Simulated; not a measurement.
Start from InP in the zinc blende structure (space group F-43m, No. 216; a = 5.879 Å).

It is then changed as follows: Ga takes the place of In on all its sites, then cell and atoms are relaxed.

Levels (PAW, earlier PAW set): PBEsol (420 eV, no spin-orbit coupling); r2SCAN (500 eV, without spin-orbit coupling).

The geometry is relaxed with PBEsol.

- PBEsol electron mass = 0.22, 0.23, 1.1 mₑ (off the special points)
- PBEsol hole mass = 0.11, 0.37, 0.37 mₑ (at Γ)
- PBEsol band gap = 1.45 eV

How does going to r2SCAN change the electron mass, hole mass and band gap?

The electron mass (principal values) goes from 0.22, 0.23, 1.1 mₑ (off the special points) to 0.23, 0.23, 1.1 mₑ (off the special points); the hole mass (degenerate bands, along [100]) goes from 0.11, 0.37, 0.37 mₑ (at Γ) to 0.13, 0.37, 0.37 mₑ (at Γ); the band gap increases by 0.381 eV to 1.84 eV.

Single points use the geometry relaxed with PBEsol. Effective masses come from finite differences of ±0.01 Å⁻¹. Stability against distortions was not tested.
